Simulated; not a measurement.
O on the 1x1 (10-10) surface of wurtzite ZnO (cut with top plane O + Zn), one in a 2x1 cell, started at the site 'top O'

Host crystal: wurtzite ZnO, with a band gap (PBE, scalar-relativistic without spin-orbit coupling).

These are r2SCAN, at the PBE geometry and the start's symmetry (plane waves to 500 eV, PAW) values and carry that method's errors.

Model: 33-atom slab, 9.4 Å thick at the start under the adsorbate (thin: gaps and levels are the slab's own), 3x4x1 mesh, Fermi-Dirac 0.01 eV, dipole correction, single point; on the structure that PBE left under its start's symmetry; spin-polarised, no spin-orbit, no U, no dispersion correction. The starting moment vanished. The program's check for a lower electronic state was not made. It is one chosen start, not shown to be the lowest state of the adsorbate.

```
Property                                                                                                                                                                  Result
---------------------------------------------------------------------------------------------------------------  ---------------------------------------------------------------
energy of the end state, in which the adsorbate paired with a surface O atom, against ½ O2(g) at the same level                                                          1.07 eV
change of the step from the bottom to the top vacuum level, against the clean slab                                                                                       1.00 eV
height of the binding atom over the mean of the top host atoms                                                                                                           1.152 Å
magnetic moment of the cell                                                                                                                                              0.00 μB
note                                                                                                             in the relaxation the adsorbate left its starting site by 0.7 Å
```

A negative adsorption energy means that the adsorbate is more stable on the surface than in its reference.
